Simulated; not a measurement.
As, stacking variants

Start from As in the A7 type structure (space group R-3m, No. 166; layered).

```
As
1.0
    1.89173     1.09219     3.36977
   -1.89173     1.09219     3.36977
    0.00000    -2.18438     3.36977
As
2
Cartesian
  0.00000   0.00000   2.32796
  0.00000   0.00000   7.78136
```

Each stacking is fully relaxed; shifts [u, v] are in units of the layer's in-plane vectors (at 120° in hexagonal layers), while a₁, a₂ are such vectors taken at 60°.

All numbers come from an electronic-structure code, PBE-D3(BJ), PAW, cutoff 420 eV, no SOC.

The A7 start has no band gap, and none of the stackings below is the A7 one (C is shifted the opposite way). Only one of them has a band gap once relaxed. Which?
(A) two layers a cell, second turned by 180° and shifted by [0, 0], start P6_3mc
(B) one layer a cell, next layer shifted by [0, 0], start P-3m1
(C) one layer a cell, next layer shifted by (a₁+a₂)/3, start R-3m

C, one layer a cell, next layer shifted by (a₁+a₂)/3, start R-3m. Computed: one layer a cell, next layer shifted by (a₁+a₂)/3, start R-3m: 0.37 eV; two layers a cell, second turned by 180° and shifted by [0, 0], start P6_3mc: zero; one layer a cell, next layer shifted by [0, 0], start P-3m1: zero

In C the layers moved apart as it relaxed, from 3.37 to 5.14 Å a layer, and it lies above A7 in energy. No phonon test of stability was made.
